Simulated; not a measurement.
We look at the energy of the reaction as written. Reaction: cell B + 17 H2O (gas) → cell A. The sign is products less reactants.

Cell A: a periodic stack of hydroxylated quartz (001) slabs with 17 water molecules between them, composition Si24H50O73, 1.93 g/cm³, with a, b and their angle held at those of SiO2 (quartz, P3₂21); spin state with PBE: run without spin, k-point mesh 3×3×1.
```xyz
147
Lattice="9.8338 0.0024 0.1564 -4.9155 8.5134 -0.2988 0.3220 -0.5289 19.4177" Properties=species:S:1:pos:R:3 pbc="T T T"
Si    -1.0494     1.5284     1.7404
Si     1.3197     2.0747     5.2595
Si     2.2220    -0.3546     3.5743
O     -1.2984     2.7774     2.7907
O      0.5310     1.2142     1.5722
O      0.8828     3.3329     4.3094
O      3.0888     0.2921     2.3703
O      1.3072     0.7209     4.3737
O      2.7842     2.4273     0.6839
Si    -1.1788     1.9923     7.0980
Si     1.0660     2.5285    10.8273
Si     2.0584     0.1997     9.0447
O     -1.2777     3.2253     8.1639
O      0.3294     1.8635     6.5309
O      0.3232     3.8294    10.2018
O      3.2506     0.7550     8.0911
O      1.1470     1.4006     9.6368
O      2.7856     2.3476     5.9105
O      2.5905     3.0188    11.2593
O      0.3013     2.0234    12.1483
H      1.1531     1.7577     1.0434
H      3.1353     2.4941    -0.2616
H      2.8377     3.8854    10.8810
H      0.6671     1.2952    12.7252
Si    -3.6786     5.9384     1.4005
Si    -1.1676     6.2760     5.2495
Si    -0.3473     3.9364     3.4186
O     -3.6317     6.9873     2.6564
O     -2.1905     5.6663     0.7434
O     -1.6414     7.5427     4.3667
O      0.1519     4.8155     2.1141
O     -1.2327     4.9211     4.3522
O      0.7658     6.8410     0.4546
Si    -3.6378     6.3039     7.0477
Si    -1.3475     6.6159    10.5059
Si    -0.3173     4.3647     8.8075
O     -3.7842     7.6872     7.8988
O     -2.1187     6.0496     6.5529
O     -2.3322     7.8726    10.0656
O      0.8381     4.7798     7.7449
O     -1.1494     5.7091     9.1744
O      0.3370     6.5569     5.8051
O      0.0124     7.2548    11.1132
O     -2.0956     5.5794    11.5226
H     -1.4278     5.4437     1.3167
H      1.5333     7.1007    -0.1447
H      0.0260     8.2389    11.1957
H     -2.3495     5.7415    12.4701
Si     3.7709     1.6317     1.7628
Si     6.2130     2.0688     5.3829
Si     7.2371    -0.3367     3.7862
O      3.9094     2.6894     2.9947
O      5.1418     1.1903     1.0149
O      5.7774     3.4494     4.6554
O      8.1105     0.1961     2.5338
O      6.2337     0.8161     4.3457
O      8.0469     1.7238     0.4586
Si     3.7348     2.0345     7.1928
Si     6.1002     2.2678    10.8824
Si     7.1861     0.0351     9.0773
O      3.7371     3.3417     8.1625
O      5.2202     1.7088     6.6306
O      5.2897     3.5595    10.3293
O      8.2453     0.6005     7.9827
O      6.2684     1.2659     9.6046
O      7.6931     2.3143     5.9945
O      7.4766     2.8174    11.5637
O      5.2582     1.4270    12.0264
H      5.2945     0.2179     0.9887
H      8.1274     2.5708    -0.0750
H     -2.2056     3.7907    11.3273
H      5.7791     1.0311    12.7754
Si     1.3074     5.9238     1.7032
Si     3.8013     6.2679     5.2672
Si     4.7709     3.9742     3.4812
O      1.4604     6.8860     3.0123
O      2.6837     5.1614     1.3100
O      3.3295     7.7044     4.6778
O      5.5811     4.5561     2.2008
O      3.8009     5.1062     4.1362
O      5.2605     6.4488     0.2873
Si     1.3238     6.1621     7.0366
Si     3.6469     6.6701    10.8445
Si     4.6173     4.3403     9.0776
O      1.3520     7.3958     8.1016
O      2.8155     5.8480     6.4909
O      3.0614     7.9638    10.0775
O      5.7384     5.0862     8.1805
O      3.5836     5.3977     9.7982
O      5.2916     6.4325     5.8747
O      5.1596     6.9518    11.4098
O      2.7862     6.3412    12.1989
H      2.6588     4.1979     1.1043
H      5.7852     6.6598    -0.5334
H     -3.9428     7.2069    10.6541
H      3.3379     6.0146    12.9642
O     -2.7861     5.5478    14.1217
H     -2.4524     4.5864    14.1593
H      6.0591     5.5184    14.2899
O      1.0069     2.3605    17.1182
H      1.9294     2.4912    17.4267
H      0.3640     2.8284    17.7072
O      1.3028     8.2477    13.5809
H      1.6980     8.2270    14.4903
H      1.7623     7.5490    13.0498
O      6.6580     2.4556    16.6509
H      6.7721     1.4703    16.7281
H      7.0609     2.6539    15.7658
O      0.6112     3.7969    14.8477
H      0.7817     3.3203    15.7025
H      1.3428     3.4797    14.2818
O      3.8091     2.1106    17.5885
H      3.9289     1.1316    17.3788
H      4.6774     2.5101    17.3677
O     -1.3162     7.8397    14.1251
H     -1.6548     6.9103    14.1528
H      4.5345    -0.6843    14.0744
O      0.3062    -0.2087    16.3083
H     10.3372    -0.1306    15.4990
H      0.5091     0.6911    16.6676
O      8.0072     3.1299    14.3331
H      7.9701     2.7747    13.4156
H      8.9905     3.3048    14.5272
O      4.1445    -0.4569    17.0488
H      3.4606    -1.0413    17.4642
H      3.9138    -0.5089    16.0776
O      3.2169     7.1750    18.5306
H      3.3180     8.1039    18.8737
H      3.9664     6.6761    18.9340
O      5.9888     8.5145    13.5019
H      5.6796     7.8291    12.8583
H     -2.8727     8.3699    13.4719
O      1.9110     8.2077    16.2745
H      2.5796     7.7906    16.8670
H      1.0242     7.9455    16.6302
O      3.2350     3.0098    13.8415
H      3.7185     2.2062    14.0905
H      3.1058     2.9432    12.8513
O     -1.2719     3.3333    18.2188
H     -2.0193     3.1153    17.5902
H     -1.5515     4.0852    18.8021
O     -3.0436     6.5572    17.2087
H     -2.9093     5.8563    16.5461
H     -3.6577     7.2241    16.7454
O      4.2322     5.4128    14.3165
H      3.9046     4.4606    14.2479
H      3.8541     5.7735    15.1368
```

Cell B: a periodic stack of the same hydroxylated quartz slabs without water between them, composition Si24H16O56, 2.33 g/cm³, with a, b and their angle held at those of SiO2 (quartz, P3₂21); spin state with PBE: run without spin, k-point mesh 3×3×2.
```xyz
96
Lattice="9.8351 0.0000 0.0018 -4.9175 8.5174 0.0189 0.0028 0.0355 13.5180" Properties=species:S:1:pos:R:3 pbc="T T T"
Si    -1.1994     1.8922     1.2508
Si     1.5192     2.1675     4.8728
Si     2.3781    -0.1860     3.0823
O     -0.9346     2.7846     2.5876
O      0.1300     1.3536     0.4435
O      1.1007     3.5232     4.0710
O      2.9515     0.5421     1.7449
O      1.4450     0.8697     3.8910
O      2.8849     2.9008     0.2739
Si    -0.9399     2.1037     6.7249
Si     1.2572     2.3789    10.3470
Si     2.3769     0.1987     8.5063
O     -1.0145     3.4019     7.7062
O      0.5633     1.8968     6.1567
O      0.4905     3.7288     9.8533
O      3.5589     0.7483     7.5279
O      1.5229     1.4868     9.0101
O      3.0223     2.3741     5.4414
O      2.5858     2.9176    11.1554
O      0.4230     1.3704    11.3243
H      0.2763     0.3695     0.5052
H      2.7828     2.7162    -0.7006
H      2.7317     3.9018    11.0938
H      0.3253     1.5539    12.2995
Si    -3.6581     6.1509     1.2602
Si    -0.9396     6.4262     4.8823
Si    -0.0807     4.0727     3.0918
O     -3.3933     7.0433     2.5970
O     -2.3288     5.6123     0.4529
O     -1.3581     7.7819     4.0804
O      0.4927     4.8008     1.7544
O     -1.0138     5.1284     3.9004
O      0.4261     7.1595     0.2834
Si    -3.3987     6.3624     6.7344
Si    -1.2016     6.6376    10.3565
Si    -0.0819     4.4574     8.5158
O     -3.4733     7.6606     7.7157
O     -1.8954     6.1555     6.1662
O     -1.9682     7.9875     9.8628
O      1.1001     5.0070     7.5373
O     -0.9359     5.7455     9.0196
O      0.5635     6.6328     5.4509
O      0.1270     7.1763    11.1649
O     -2.0357     5.6291    11.3337
H     -2.1825     4.6282     0.5147
H      0.3240     6.9749    -0.6911
H      0.2729     8.1605    11.1033
H     -2.1335     5.8126    12.3089
Si     3.7182     1.8922     1.2517
Si     6.4367     2.1675     4.8737
Si     7.2956    -0.1860     3.0832
O      3.9830     2.7846     2.5884
O      5.0476     1.3536     0.4444
O      6.0182     3.5232     4.0719
O      7.8690     0.5421     1.7458
O      6.3625     0.8697     3.8919
O      7.8024     2.9008     0.2748
Si     3.9776     2.1037     6.7258
Si     6.1748     2.3789    10.3479
Si     7.2944     0.1987     8.5072
O      3.9030     3.4019     7.7071
O      5.4809     1.8968     6.1576
O      5.4081     3.7288     9.8542
O      8.4765     0.7483     7.5288
O      6.4404     1.4868     9.0110
O      7.9398     2.3741     5.4423
O      7.5033     2.9176    11.1563
O      5.3406     1.3704    11.3252
H      5.1938     0.3695     0.5061
H      7.7003     2.7162    -0.6997
H     -2.1858     3.9018    11.0929
H      5.2428     1.5539    12.3004
Si     1.2594     6.1509     1.2611
Si     3.9779     6.4262     4.8832
Si     4.8368     4.0727     3.0927
O      1.5242     7.0433     2.5979
O      2.5888     5.6123     0.4538
O      3.5595     7.7819     4.0813
O      5.4102     4.8008     1.7553
O      3.9037     5.1284     3.9013
O      5.3436     7.1595     0.2843
Si     1.5188     6.3624     6.7353
Si     3.7160     6.6376    10.3574
Si     4.8357     4.4574     8.5167
O      1.4443     7.6606     7.7166
O      3.0221     6.1555     6.1671
O      2.9493     7.9875     9.8637
O      6.0177     5.0070     7.5382
O      3.9817     5.7455     9.0204
O      5.4811     6.6328     5.4518
O      5.0446     7.1763    11.1658
O      2.8818     5.6291    11.3346
H      2.7350     4.6282     0.5156
H      5.2415     6.9749    -0.6902
H     -4.6446     8.1605    11.1024
H      2.7840     5.8126    12.3098
```

Reference: an isolated H2O molecule (singlet) in a box of 11 × 13 × 13 Å.

Plane-wave PAW calculations with the program, its default PAW set, cutoff 420 eV, 500 eV for r2SCAN. The structures are at rest with PBE+D3(BJ), within the held lattices; other levels are single points on them. HSE06 runs on coarser k-point meshes, mended by the PBE difference between the two meshes. Neutral cells; Fermi-Dirac smearing of at most 0.05 eV in the solids, energies taken to zero width. The lattices are those relaxed with PBE+D3(BJ) or held as stated, so at other levels the solids can be strained, which adds to the spread. Larger cells are relaxed on a coarser mesh till forces fall under 0.03 eV/Å, which some starts already meet. A dispersion term (D3(BJ), or D4 for r2SCAN) was computed beside these levels and is taken off wherever the name lacks it. No zero-point or thermal terms. The structures are the rest points that the relaxations reached, not proven lowest. Values are for these cell sizes. Cell B has symmetry C2 within 0.02 Å and got no random move, so less symmetric positions, which may lie lower, weren't tried.

Task: Give the value at the level r2SCAN.

Result: -8.41 eV, for cell B + 17 H2O (gas) → cell A.

Task: What do the other levels give, and how wide is the spread?

Result: 
| Functional | value (eV) | less r2SCAN |
|---|---|---|
| PBE | -7.60 | 0.81 |
| PBE+D3(BJ) | -9.20 | -0.79 |
| r2SCAN+D4 | -9.07 | -0.66 |
| HSE06 | -7.26 | 1.15 |

The levels shown span 1.94 eV, from PBE+D3(BJ) (-9.20) to HSE06 (-7.26).
